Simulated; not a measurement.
Start of a relaxation of (CdSe)12/(CdTe)8 zinc blende (110) superlattice on CdTe (CdSe held in this type, which need not be the stable form):

```yaml
crystal:
  lattice:
    - [4.67978, 0.00000, 0.00000]
    - [0.00000, 6.61629, 0.00000]
    - [0.00000, 0.00000, 43.84147]
  atoms:
    - { symbol: Cd, position: [0.00000, 0.00000, 0.00000] }
    - { symbol: Se, position: [0.50000, 0.25000, 0.00000] }
    - { symbol: Cd, position: [0.50000, 0.50000, 0.04775] }
    - { symbol: Se, position: [0.00000, 0.75000, 0.04775] }
    - { symbol: Cd, position: [0.00000, 0.00000, 0.09550] }
    - { symbol: Se, position: [0.50000, 0.25000, 0.09550] }
    - { symbol: Cd, position: [0.50000, 0.50000, 0.14326] }
    - { symbol: Se, position: [0.00000, 0.75000, 0.14326] }
    - { symbol: Cd, position: [0.00000, 0.00000, 0.19101] }
    - { symbol: Se, position: [0.50000, 0.25000, 0.19101] }
    - { symbol: Cd, position: [0.50000, 0.50000, 0.23876] }
    - { symbol: Se, position: [0.00000, 0.75000, 0.23876] }
    - { symbol: Cd, position: [0.00000, 0.00000, 0.28651] }
    - { symbol: Se, position: [0.50000, 0.25000, 0.28651] }
    - { symbol: Cd, position: [0.50000, 0.50000, 0.33427] }
    - { symbol: Se, position: [0.00000, 0.75000, 0.33427] }
    - { symbol: Cd, position: [0.00000, 0.00000, 0.38202] }
    - { symbol: Se, position: [0.50000, 0.25000, 0.38202] }
    - { symbol: Cd, position: [0.50000, 0.50000, 0.42977] }
    - { symbol: Se, position: [0.00000, 0.75000, 0.42977] }
    - { symbol: Cd, position: [0.00000, 0.00000, 0.47752] }
    - { symbol: Se, position: [0.50000, 0.25000, 0.47752] }
    - { symbol: Cd, position: [0.50000, 0.50000, 0.52527] }
    - { symbol: Se, position: [0.00000, 0.75000, 0.52527] }
    - { symbol: Cd, position: [0.00000, 0.00000, 0.57584] }
    - { symbol: Te, position: [0.50000, 0.25000, 0.57584] }
    - { symbol: Cd, position: [0.50000, 0.50000, 0.62921] }
    - { symbol: Te, position: [0.00000, 0.75000, 0.62921] }
    - { symbol: Cd, position: [0.00000, 0.00000, 0.68258] }
    - { symbol: Te, position: [0.50000, 0.25000, 0.68258] }
    - { symbol: Cd, position: [0.50000, 0.50000, 0.73595] }
    - { symbol: Te, position: [0.00000, 0.75000, 0.73595] }
    - { symbol: Cd, position: [0.00000, 0.00000, 0.78932] }
    - { symbol: Te, position: [0.50000, 0.25000, 0.78932] }
    - { symbol: Cd, position: [0.50000, 0.50000, 0.84269] }
    - { symbol: Te, position: [0.00000, 0.75000, 0.84269] }
    - { symbol: Cd, position: [0.00000, 0.00000, 0.89607] }
    - { symbol: Te, position: [0.50000, 0.25000, 0.89607] }
    - { symbol: Cd, position: [0.50000, 0.50000, 0.94944] }
    - { symbol: Te, position: [0.00000, 0.75000, 0.94944] }
```

Level of theory: PBE (plane waves to 420 eV, PAW). Spin–orbit coupling is left out. Its k-point mesh 5×4×1, Fermi–Dirac width 0.01 eV.

Held fixed: cell quantities a, b, angles; free forces relaxed under 0.02 eV/Å.

Task: What does it relax into, and how much energy is released?

Result: The energy falls by 0.267 eV, and the end has space group Pmn2_1, which the start had and the run cannot lower.

```yaml
crystal:
  lattice:
    - [4.67978, 0.00000, 0.00000]
    - [0.00000, 6.61629, 0.00000]
    - [0.00000, 0.00000, 43.64165]
  atoms:
    - { symbol: Cd, position: [0.00000, 0.01811, 0.00146] }
    - { symbol: Se, position: [0.50000, 0.24551, 0.00085] }
    - { symbol: Cd, position: [0.50000, 0.51470, 0.04810] }
    - { symbol: Se, position: [0.00000, 0.74740, 0.04843] }
    - { symbol: Cd, position: [0.00000, 0.01275, 0.09612] }
    - { symbol: Se, position: [0.50000, 0.24691, 0.09559] }
    - { symbol: Cd, position: [0.50000, 0.51119, 0.14344] }
    - { symbol: Se, position: [0.00000, 0.74577, 0.14356] }
    - { symbol: Cd, position: [0.00000, 0.01124, 0.19126] }
    - { symbol: Se, position: [0.50000, 0.24538, 0.19113] }
    - { symbol: Cd, position: [0.50000, 0.51104, 0.23876] }
    - { symbol: Se, position: [0.00000, 0.74520, 0.23886] }
    - { symbol: Cd, position: [0.00000, 0.01104, 0.28651] }
    - { symbol: Se, position: [0.50000, 0.24520, 0.28642] }
    - { symbol: Cd, position: [0.50000, 0.51124, 0.33401] }
    - { symbol: Se, position: [0.00000, 0.74538, 0.33414] }
    - { symbol: Cd, position: [0.00000, 0.01119, 0.38183] }
    - { symbol: Se, position: [0.50000, 0.24577, 0.38172] }
    - { symbol: Cd, position: [0.50000, 0.51275, 0.42916] }
    - { symbol: Se, position: [0.00000, 0.74691, 0.42968] }
    - { symbol: Cd, position: [0.00000, 0.01470, 0.47718] }
    - { symbol: Se, position: [0.50000, 0.24740, 0.47685] }
    - { symbol: Cd, position: [0.50000, 0.51811, 0.52381] }
    - { symbol: Se, position: [0.00000, 0.74551, 0.52443] }
    - { symbol: Cd, position: [0.00000, 0.99016, 0.57411] }
    - { symbol: Te, position: [0.50000, 0.24458, 0.57513] }
    - { symbol: Cd, position: [0.50000, 0.49216, 0.62893] }
    - { symbol: Te, position: [0.00000, 0.74346, 0.62833] }
    - { symbol: Cd, position: [0.00000, 0.99321, 0.68195] }
    - { symbol: Te, position: [0.50000, 0.24325, 0.68251] }
    - { symbol: Cd, position: [0.50000, 0.49401, 0.73603] }
    - { symbol: Te, position: [0.00000, 0.74397, 0.73568] }
    - { symbol: Cd, position: [0.00000, 0.99401, 0.78925] }
    - { symbol: Te, position: [0.50000, 0.24397, 0.78959] }
    - { symbol: Cd, position: [0.50000, 0.49321, 0.84332] }
    - { symbol: Te, position: [0.00000, 0.74325, 0.84276] }
    - { symbol: Cd, position: [0.00000, 0.99216, 0.89634] }
    - { symbol: Te, position: [0.50000, 0.24346, 0.89694] }
    - { symbol: Cd, position: [0.50000, 0.49016, 0.95116] }
    - { symbol: Te, position: [0.00000, 0.74458, 0.95014] }
```
